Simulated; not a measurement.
## Sn with two functionals, Sn → C

Base system: Sn (space group I4_1/amd, No. 141; a = 5.947 Å, c = 3.212 Å).

(Cell as relaxed with PBE.)

Levels (PAW, earlier PAW set): PBE (420 eV, no spin-orbit coupling); r2SCAN (500 eV, no SOC).

Each level relaxes its own structure.

```csv
base,PBE,r2SCAN
volume per atom,28.40 Å³,27.60 Å³
lattice parameter a,5.947 Å,5.888 Å
band gap,zero,zero
```

Now apply this change: C takes the place of Sn on all its sites, then cell and atoms are relaxed.

```json
[
 {"quantity": "band gap", "PBE": "4.13 eV", "r2SCAN": "4.36 eV"},
 {"quantity": "volume per atom", "PBE": "5.70 Å³", "r2SCAN": "5.64 Å³"},
 {"quantity": "hole mass (degenerate bands, along [100])", "PBE": "0.30, 0.30, 0.51 mₑ (at Γ)", "r2SCAN": "0.28, 0.28, 0.47 mₑ (at Γ)"}
]
```

PBE's band gap lies 0.23 eV below r2SCAN's; PBE's volume per atom lies 0.054 Å³ above r2SCAN's (1.0 %). Neither level is exact; r2SCAN is the comparison here, not a measurement.

Effective masses come from finite differences of ±0.01 Å⁻¹. No phonon test of stability was made. C (to Fd-3m) changed shape or symmetry markedly on relaxing and may have left the parent's structure type.
